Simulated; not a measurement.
Start of a relaxation of (SiC)4/(GaN)4 wurtzite (10-10) superlattice on SiC -3.0% (SiC held in this type, which need not be the stable form):

```xyz
32
Lattice="2.9992 0.0000 0.0000 0.0000 4.9220 0.0000 0.0000 0.0000 22.6072" Properties=species:S:1:pos:R:3 pbc="T T T"
Si     0.0000     0.0000     0.0000
C      0.0000     1.8507     0.0000
Si     1.4996     2.4610     0.9113
C      1.4996     4.3117     0.9113
Si     1.4996     0.0000     2.7339
C      1.4996     1.8507     2.7339
Si     0.0000     2.4610     3.6452
C      0.0000     4.3117     3.6452
Si     0.0000     0.0000     5.4678
C      0.0000     1.8507     5.4678
Si     1.4996     2.4610     6.3791
C      1.4996     4.3117     6.3791
Si     1.4996     0.0000     8.2017
C      1.4996     1.8507     8.2017
Si     0.0000     2.4610     9.1130
C      0.0000     4.3117     9.1130
Ga     0.0000     0.0000    10.9969
N      0.0000     1.8507    10.9969
Ga     1.4996     2.4610    11.9696
N      1.4996     4.3117    11.9696
Ga     1.4996     0.0000    13.9149
N      1.4996     1.8507    13.9149
Ga     0.0000     2.4610    14.8875
N      0.0000     4.3117    14.8875
Ga     0.0000     0.0000    16.8328
N      0.0000     1.8507    16.8328
Ga     1.4996     2.4610    17.8054
N      1.4996     4.3117    17.8054
Ga     1.4996     0.0000    19.7507
N      1.4996     1.8507    19.7507
Ga     0.0000     2.4610    20.7233
N      0.0000     4.3117    20.7233
```

The numbers are results of PBE (plane waves to 420 eV, PAW), not measurements. Spin–orbit coupling is left out. Its k-point mesh 8×5×1, Fermi–Dirac width 0.01 eV.

Held fixed: cell quantities a, b, angles; free forces relaxed under 0.02 eV/Å.

### Question
What does it relax into, and how much energy is released?

### Answer
The energy falls by 1.246 eV, and the end has space group Pmc2_1, which the start had and the run cannot lower.

```xyz
32
Lattice="2.9992 0.0000 0.0000 0.0000 4.9220 0.0000 0.0000 0.0000 22.4253" Properties=species:S:1:pos:R:3 pbc="T T T"
Si     0.0000    -0.0373     0.0068
C      0.0000     1.7929     0.0510
Si     1.4996     2.3953     0.9360
C      1.4996     4.2566     0.9002
Si     1.4996    -0.0596     2.6989
C      1.4996     1.8018     2.7196
Si     0.0000     2.3986     3.6351
C      0.0000     4.2616     3.6189
Si     0.0000    -0.0624     5.4046
C      0.0000     1.8006     5.4208
Si     1.4996     2.4014     6.3408
C      1.4996     4.2628     6.3201
Si     1.4996    -0.0657     8.1037
C      1.4996     1.7956     8.1395
Si     0.0000     2.4237     9.0329
C      0.0000     4.2539     8.9887
Ga     0.0000    -0.0088    10.8451
N      0.0000     1.9329    10.7626
Ga     1.4996     2.4954    11.8516
N      1.4996     4.4031    11.9416
Ga     1.4996     0.0290    13.7828
N      1.4996     1.9381    13.7044
Ga     0.0000     2.4935    14.7688
N      0.0000     4.4003    14.8429
Ga     0.0000     0.0325    16.6962
N      0.0000     1.9393    16.6221
Ga     1.4996     2.4900    17.6821
N      1.4996     4.3991    17.7606
Ga     1.4996     0.0344    19.6133
N      1.4996     1.9421    19.5234
Ga     0.0000     2.4523    20.6198
N      0.0000     4.3939    20.7024
```
